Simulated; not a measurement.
Defect: interstitial Li in KF (Fm-3m), charge state +1. The step: several atoms move together, Li the farthest; the atom moves 2.71 Å along (0.00, 0.00, 0.50) of the unit cell; the moving atom starts with neighbours 4 F at 1.91 Å and ends with 4 F at 1.91 Å. DFT values are from the program (plane-wave PAW, 420 eV unless said) in a cell of 64 host sites, spin-restricted, static, with no finite-size correction. The charge state is imposed; whether it is stable for some Fermi level was not computed. Sites that were not tried may lie lower. For the PBE band: the saddle point's order was not checked, and it lies on a symmetry element of the cell, where a band can be held.

| Level | Forward barrier (eV) | Cost of the band or of the saddle's single point |
|---|---|---|
| CHGNet universal potential (has no charge state), its own band | 0.92 | - |
| PBE, the Γ point alone, band relaxed | 0.87 | roughly 9 core-minutes |
| PBE, a 2×2×2 k-point mesh shifted by half a step, same geometries | 0.87 | about 4 core-minutes (a rough figure) |

The program is a first-principles code.
